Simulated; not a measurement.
## Uncharged defects in Al (fcc): r2SCAN from PBE

Each row is the formation energy of a neutral defect against the perfect crystal and the reservoirs named with it. Values in eV. V_X is an empty X site, X_Y an X atom on a Y site, X_i an atom off the sites. Rows that turn metallic or change their spin order or moment between the two levels are left out.

Computed with an electronic-structure code (plane waves, PAW), its PAW set soft_1, cutoff 420 eV, 500 eV for r2SCAN. The structures are at rest with PBE, within the held lattices; other levels are single points on them. Neutral cells; Fermi-Dirac smearing of at most 0.10 eV in the solids, energies taken to zero width. The lattices are those relaxed with PBE, so at other levels the solids can be strained, which adds to the spread. A dispersion term (D3(BJ), or D4 for r2SCAN) was computed beside these levels and is taken off wherever the name lacks it. Space groups of crystals are read within 0.01 Å. Nuclei at rest; no vibrational terms. Values are for these cell sizes.
- Mesh and cell size may move defect energies by 0.1 eV or more (row 1; row 3; row 4; row 5).
- The cell is small for its defects, so this is an ordered compound on the host's lattice rather than an isolated defect (row 2; row 6; row 7; row 8).
- A cell is symmetric and got no random move, so less symmetric positions weren't tried (row 1; row 2; row 3; row 4; row 6; row 7).
- A relaxation starts from a structure prepared with the learned potential CHGNet (all rows).
- A relaxation runs on a coarser mesh than the energies (row 1; row 2; row 3; row 4; row 5; row 6; row 8).

```tsv
system	spin state with PBE	PBE	r2SCAN
1. H_i (32 sites; H_i amid 4 Al; H2 (gas))	solids without spin	0.74	0.74
2. 2 Be_Al (32 sites; 2.7 Å apart; Be (hcp))	solids without spin	1.44	1.64
3. H_i + V_Al (108 sites; V_Al amid 12 Al; H_i amid 3 Al; 1.5 Å apart; H2 (gas))	solids without spin	1.02	…
4. 8 H_i + V_Al (108 sites; V_Al amid 12 Al; H_i amid 3 Al and 3 H; H_i amid 3 Al and 3 H; 1.8 Å apart; H2 (gas))	solids without spin	3.73	3.41
5. Cu_Al + Mg_Al + V_Al (108 sites; V_Al amid 12 Al; 2.6 Å apart; Mg (hcp); Cu (fcc))	solids without spin	0.55	0.72
6. 2 Be_i (32 sites; Be_i amid 6 Al; Be_i amid 6 Al; 5.7 Å apart; Be (hcp))	solids without spin	3.90	3.95
7. 4 Cu_Al (24 sites; 2.9 Å apart; Al2Cu (I4/mcm))	solids without spin	0.91	1.30
8. 4 Be_Al (32 sites; 2.6 Å apart; Be (hcp))	solids without spin	2.93	3.31
```

Question: Use a least-squares line through the complete rows, the r2SCAN value on the PBE value, to estimate the missing value.

Answer: With x = the PBE value and y = the r2SCAN value, the seven complete rows give Σx = 14.20, Σy = 15.07, Σx² = 41.4596, Σxy = 42.3108. The slope is b = (nΣxy − ΣxΣy)/(nΣx² − (Σx)²) = 0.928 and the intercept a = (Σy − bΣx)/n = 0.270 eV. The fitted rows themselves scatter about the line by 0.21 eV (root mean square; median size 0.19), most for row 4 (-0.32). For row 3, x = 1.02 gives y = 0.270 + (0.928) × (1.02) = 1.22 eV. The run itself gives 1.14 eV, so the line misses by 0.08 eV.

The program is a first-principles code.
